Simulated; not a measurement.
The reference is BaTiO3 in the cubic perovskite structure (space group Pm-3m, No. 221; a = 4.019 Å).

Method: PBE, no SOC.

For the base:

The smallest direct gap is 1.90 eV. The shortest interatomic distance is 2.010 Å and the band gap comes out as 1.78 eV.

Modification: cell and atoms relaxed at a pressure of 2.1 GPa.

Problem. What does the calculation give for the smallest direct gap after the change?

Solution. The smallest direct gap increases by 0.014 eV, from 1.90 eV to 1.92 eV.

Problem. Estimate the effect on the shortest interatomic distance.

Solution. The shortest interatomic distance drops by 0.0084 Å, from 2.010 Å to 2.001 Å.

Problem. What does the calculation give for the band gap after the change?

Solution. The band gap grows by 0.03 eV, from 1.78 eV to 1.81 eV.

Load acts through the strain it causes; cell and atoms are relaxed under it. Stability against distortions was not tested. The final runs are not spin-polarised. Many cubic perovskites are stable only at high temperature; tilts and polar distortions were not tested. This is not the structure that BaTiO3 has at room temperature and ambient pressure.
